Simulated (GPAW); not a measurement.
# A self-consistent single point of MnFePd6 (P4/mmm, 8 atoms in the cell) with GPAW

Method of the run: PBEsol, GPAW PAW datasets PBEsol (made by gpaw-setup) (plane waves; GPAW 25.7.0).

Input:

```python
from ase import Atoms
from ase.dft.kpoints import monkhorst_pack
from ase.units import GPa
from gpaw import GPAW, PW

atoms = Atoms(['Mn', 'Fe', 'Pd', 'Pd', 'Pd', 'Pd', 'Pd', 'Pd'],
              cell=[[3.970183, 0.000000, 0.000000],
                    [0.000000, 3.970183, 0.000000],
                    [0.000000, 0.000000, 7.934599]],
              positions=[[0.000000, 0.000000, 3.967300],
                         [0.000000, 0.000000, 0.000000],
                         [1.985092, 1.985092, 0.000000],
                         [1.985092, 1.985092, 3.967300],
                         [1.985092, 0.000000, 1.944691],
                         [1.985092, 0.000000, 5.989908],
                         [0.000000, 1.985092, 1.944691],
                         [0.000000, 1.985092, 5.989908]],
              pbc=True)

atoms.set_initial_magnetic_moments([4.0, 4.0, 0.0, 0.0, 0.0, 0.0, 0.0, 0.0])

calc = GPAW(spinpol=True,
            mode=PW(800),
            xc='PBEsol',
            kpts=monkhorst_pack((5, 5, 3)) + [0.5 / 5, 0.5 / 5, 0.5 / 3],
            occupations={'name': 'marzari-vanderbilt', 'width': 0.2},
            nbands=-14,
            convergence={'density': 1e-05, 'energy': 1e-05},
            symmetry={'symmorphic': False, 'tolerance': 0.0005},
            maxiter=120)

atoms.calc = calc

energy = atoms.get_potential_energy()
print('Energy (eV):', round(energy, 6))
forces = atoms.get_forces()
print('Forces (eV/Ang):')
print(forces.round(5))
stress = atoms.get_stress()
print('Stress (GPa, Voigt):', (stress / GPa).round(4))
```

Output (repeated stretches shortened):

```
Input parameters:
  convergence: {density: 1e-05,
                energy: 1e-05}
  kpts: [[-0.3        -0.3        -0.16666667],
         [-0.3        -0.3         0.16666667],
         [-0.3        -0.3         0.5       ],
         ...,
         [ 0.5         0.5        -0.16666667],
         [ 0.5         0.5         0.16666667],
         [ 0.5         0.5         0.5       ]]
  maxiter: 120
  mode: {ecut: 800.0,
         name: pw}
  nbands: -14
  occupations: {name: marzari-vanderbilt,
                width: 0.2}
  spinpol: True
  symmetry: {symmorphic: False,
             tolerance: 0.0005}
  xc: PBEsol

species:
  Mn:
    name: Manganese
    Z: 25.0
    valence: 15
    core: 10
    charge: 0.0
    file: Mn.PBEsol.gz

    # Using partial waves for Mn as LCAO basis

  Fe:
    name: Iron
    Z: 26.0
    valence: 8
    core: 18
    charge: 0.0
    file: Fe.PBEsol.gz

    # Using partial waves for Fe as LCAO basis

  Pd:
    name: Palladium
    Z: 46.0
    valence: 16
    core: 30
    charge: 0.0
    file: Pd.PBEsol.gz

    # Using partial waves for Pd as LCAO basis

Reference energy: -889034.063393  # eV

Spin-polarized calculation.
Initial magnetic moment: 8.000000

Convergence criteria:
 Maximum [total energy] change in last 3 cyles: 1e-05 eV / valence electron
 Maximum integral of absolute [dens]ity change: 1e-05 electrons / valence electron
 Maximum integral of absolute [eigenst]ate change: 4e-08 eV^2 / valence electron
 Maximum number of scf [iter]ations: 120

Symmetries present (total): 16
Symmetries with fractional translations: 0
75 k-points: 5 x 5 x 3 Monkhorst-Pack grid + [1/10,1/10,1/6]
12 k-points in the irreducible part of the Brillouin zone
       k-points in crystal coordinates                weights
   0:     0.10000000    0.10000000    0.16666667          8/75
   1:     0.10000000    0.10000000    0.50000000          4/75
   2:     0.30000000    0.10000000    0.16666667         16/75
   [... lines left out ...]
Number of atomic orbitals: 94
Number of bands in calculation: 77
Number of valence electrons: 119
Bands to converge: occupied

Density initialized from atomic densities
  77 bands from LCAO basis set

Atomic positions and initial magnetic moments

Positions:
   0 Mn     0.000000    0.000000    3.967300    ( 0.0000,  0.0000,  4.0000)
   1 Fe     0.000000    0.000000    0.000000    ( 0.0000,  0.0000,  4.0000)
   2 Pd     1.985092    1.985092    0.000000    ( 0.0000,  0.0000,  0.0000)
   3 Pd     1.985092    1.985092    3.967300    ( 0.0000,  0.0000,  0.0000)
   4 Pd     1.985092    0.000000    1.944691    ( 0.0000,  0.0000,  0.0000)
   5 Pd     1.985092    0.000000    5.989908    ( 0.0000,  0.0000,  0.0000)
   6 Pd     0.000000    1.985092    1.944691    ( 0.0000,  0.0000,  0.0000)
   7 Pd     0.000000    1.985092    5.989908    ( 0.0000,  0.0000,  0.0000)

Unit cell:
           periodic     x           y           z      points  spacing
  1. axis:    yes    3.970183    0.000000    0.000000    27     0.1470
  2. axis:    yes    0.000000    3.970183    0.000000    27     0.1470
  3. axis:    yes    0.000000    0.000000    7.934599    54     0.1469

  Lengths:   3.970183   3.970183   7.934599
  Angles:   90.000000  90.000000  90.000000

Effective grid spacing dv^(1/3) = 0.1470
     iter     time        total  log10-change:  magmom
                         energy   eigst   dens
iter:   1 --:--:--   -72.939096                   +8.0050
iter:   2 --:--:--   -53.690642   -0.59  -1.07    +4.1752
iter:   3 --:--:--   -54.243617   -0.99  -1.20    +4.6966
iter:   4 --:--:--   -49.970020   -1.84  -1.28    +4.7761
iter:   5 --:--:--   -56.876662   -0.75  -1.39    +4.5273
iter:   6 --:--:--   -49.753103   -1.23  -1.39    +5.0196
   [... 13 lines left out ...]
iter:  20 --:--:--   -46.700272   -5.51  -2.91    +5.1713
iter:  21 --:--:--   -46.696005   -4.30  -2.93    +5.1340
iter:  22 --:--:--   -46.697145   -4.99  -3.04    +5.1920
iter:  23 --:--:--   -46.695942   -4.67  -3.08    +5.1022
iter:  24 --:--:--   -46.695297   -5.44  -3.11    +5.1066
iter:  25 --:--:--   -46.695067c  -5.52  -3.18    +5.1282
iter:  26 --:--:--   -46.694033   -4.46  -3.25    +5.1088
iter:  27 --:--:--   -46.693929c  -5.39  -3.54    +5.1181
iter:  28 --:--:--   -46.694031c  -5.84  -3.68    +5.1336
iter:  29 --:--:--   -46.693585c  -5.64  -3.85    +5.0985
   [... lines left out ...]
iter:  57 --:--:--   -46.693678c  -7.72c -4.58    +5.0898
iter:  58 --:--:--   -46.693678c  -8.51c -4.59    +5.0898
iter:  59 --:--:--   -46.693677c  -7.56c -4.60    +5.0889
iter:  60 --:--:--   -46.693680c  -7.83c -4.58    +5.0880
iter:  61 --:--:--   -46.693682c  -7.86c -4.59    +5.0869
iter:  62 --:--:--   -46.693678c  -7.26  -4.50    +5.0888
iter:  63 --:--:--   -46.693680c  -8.20c -4.71    +5.0876
iter:  64 --:--:--   -46.693676c  -7.46c -4.78    +5.0923
iter:  65 --:--:--   -46.693676c  -8.16c -4.80    +5.0934
iter:  66 --:--:--   -46.693676c  -8.97c -4.80    +5.0938
iter:  67 --:--:--   -46.693675c  -8.95c -4.76    +5.0936
iter:  68 --:--:--   -46.693676c  -9.66c -4.81    +5.0936
   [... 2 lines left out ...]
iter:  71 --:--:--   -46.693675c  -8.43c -4.86    +5.0936
iter:  72 --:--:--   -46.693675c  -8.63c -4.95    +5.0935
iter:  73 --:--:--   -46.693675c  -8.72c -4.93    +5.0935
iter:  74 --:--:--   -46.693674c  -9.34c -4.99    +5.0936
iter:  75 --:--:--   -46.693675c  -9.38c -4.99    +5.0934
iter:  76 --:--:--   -46.693675c  -8.46c -5.03c   +5.0932
Converged after 76 iterations.

Dipole moment: (0.000012, 0.000012, 0.000005) |e|*Ang

Total magnetic moment: (0.000000, 0.000000, 5.093219)
Local magnetic moments:
   0 Mn ( 0.000000,  0.000000,  3.943428)
   1 Fe ( 0.000000,  0.000000,  0.024395)
   2 Pd ( 0.000000,  0.000000,  0.090225)
   3 Pd ( 0.000000,  0.000000,  0.191560)
   4 Pd ( 0.000000,  0.000000,  0.157670)
   5 Pd ( 0.000000,  0.000000,  0.157670)
   6 Pd ( 0.000000,  0.000000,  0.157670)
   7 Pd ( 0.000000,  0.000000,  0.157670)

Energy contributions relative to reference atoms: (reference = -889034.063393)

Kinetic:        -53.565131
Potential:      +20.234949
External:        +0.000000
XC:             -12.721283
Entropy (-ST):   +0.040033
Local:           -0.682243
SIC:             +0.000000
--------------------------
Free energy:    -46.693675
Extrapolated:   -46.693675

Spin contamination: 0.633179 electrons
Showing only first 2 kpts
                      Up                     Down
 Kpt  Band  Eigenvalues  Occupancy  Eigenvalues  Occupancy
  0    57      7.61291    1.02739      8.19965    0.06537
  0    58      7.81212    1.06683      8.34637    0.00407
  0    59      7.87536    0.97595      8.39158    0.00140
  0    60      7.97828    0.65562      9.68451    0.00000

  1    57      7.66666    1.04988      8.28853    0.01376
  1    58      7.85002    1.02314      8.36585    0.00261
  1    59      7.96544    0.70321      8.70628    0.00000
  1    60      8.00122    0.56930      9.30375    0.00000

Fermi level: 8.04766

No gap
No difference between direct/indirect transitions
Energy (eV): -46.693675

Forces in eV/Ang:
  0 Mn    0.00000    0.00000    0.00000
  1 Fe    0.00000   -0.00000    0.00000
  2 Pd   -0.00000   -0.00000    0.00000
  3 Pd    0.00000    0.00000    0.00000
  4 Pd    0.00000    0.00000   -0.11108
  5 Pd    0.00000    0.00000    0.11108
  6 Pd    0.00000    0.00000   -0.11108
  7 Pd    0.00000    0.00000    0.11108

Stress tensor:
     0.100672     0.000000     0.000000
     0.000000     0.100672     0.000000
     0.000000     0.000000     0.094459
Stress (GPa, Voigt): [16.1294 16.1294 15.1341  0.      0.      0.    ]
```

The run converged in 76 iterations. GPAW prints stress with tension positive.

The starting cell comes from a database of computed structures (which also holds hypothetical and non-ambient phases and stackings), without a prior relaxation at this level. Its lattice was rescaled by a random factor within 2.5 % of one. Mn and Fe were both started at 4 μB with parallel moments, but only Mn kept its moment: Fe fell to 0.02 μB. Iron in palladium-rich alloys normally carries a large moment, so the run has most likely converged on a higher magnetic state, and its energy, forces and stress belong to that state, not to the ground state. An antiparallel order was not tried. With a pressure of about -16 GPa the cell is away from its equilibrium volume at this level.

Cost on one core of a shared machine: roughly 30 min.
